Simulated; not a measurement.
# MgTe: biaxial strain −2.50 %, plane normal [001], relaxed out of plane

The parent structure is MgTe in the zinc blende structure (space group F-43m, No. 216; a = 6.509 Å). Axes: x, y, z lie along the cube axes.

Now apply this change: compressive biaxial strain of 2.50 % in the plane normal to [001], as in epitaxy on a mismatched substrate; the out-of-plane cell vector and the atoms relax.

Level of theory: PBE (PAW; 420 eV plane waves; without spin-orbit coupling). Γ-centred 9×9×9 mesh, Fermi–Dirac width 0.05 eV.

```json
[
 {"quantity": "volume per atom", "base": "34.48 Å³", "changed": "33.80 Å³", "shift": "-0.674 Å³"},
 {"quantity": "space group", "base": "F-43m (No. 216)", "changed": "I-4m2 (No. 119)", "shift": "–"},
 {"quantity": "shortest interatomic distance", "base": "2.819 Å", "changed": "2.802 Å", "shift": "-0.0165 Å"},
 {"quantity": "energy relative to the base (free energy F)", "base": "0 meV/atom", "changed": "+5.0 meV/atom", "shift": "+5.0 meV/atom"},
 {"quantity": "pressure (mean of the normal stresses, compression positive)", "base": "-0.01 GPa", "changed": "0.64 GPa", "shift": "+0.65 GPa"},
 {"quantity": "band gap", "base": "2.33 eV", "changed": "2.34 eV", "shift": "+0.01 eV"},
 {"quantity": "gap character", "base": "direct at Γ", "changed": "direct at Γ", "shift": "–"},
 {"quantity": "electron mass", "base": "0.17 mₑ (at Γ)", "changed": "0.17 mₑ (at Γ)", "shift": "–"},
 {"quantity": "valence-band top at Γ (three highest levels, from the VBM)", "base": "0.00, 0.00, 0.00 eV", "changed": "0.00, 0.00, -0.17 eV", "shift": "–"},
 {"quantity": "valley order (the lowest conduction-band minima on the path, energy above the VBM, named in the base's zone)", "base": "Γ 2.33 eV; X along ⟨100⟩ 2.88 eV; L along ⟨111⟩ 3.17 eV", "changed": "Γ 2.34 eV; X along [010] 2.75 eV; X along [001] 2.90 eV; L along [111] 3.12 eV", "shift": "–"},
 {"quantity": "out-of-plane strain", "base": "–", "changed": "+3.14 %", "shift": "–"},
 {"quantity": "ratio −ε⊥/ε∥", "base": "–", "changed": "1.26", "shift": "–"},
 {"quantity": "mean in-plane stress (compression positive)", "base": "–", "changed": "+1.0 GPa", "shift": "–"}
]
```

Final structure (turned so that z lies along the plane normal):

```xyz
2
Lattice="4.4878 0.0000 0.0000 0.0000 4.4878 0.0000 2.2439 -2.2439 3.3568" Properties=species:S:1:pos:R:3 pbc="T T T"
Mg     0.0000     0.0000     0.0000
Te     4.4878     2.2439     1.6784
```

Spin-orbit coupling, missing from the scalar runs, can matter with Te. Effective masses come from finite differences of ±0.01 Å⁻¹. Stability against distortions was not tested. Labels are those of the standard path for the cell's own space group.
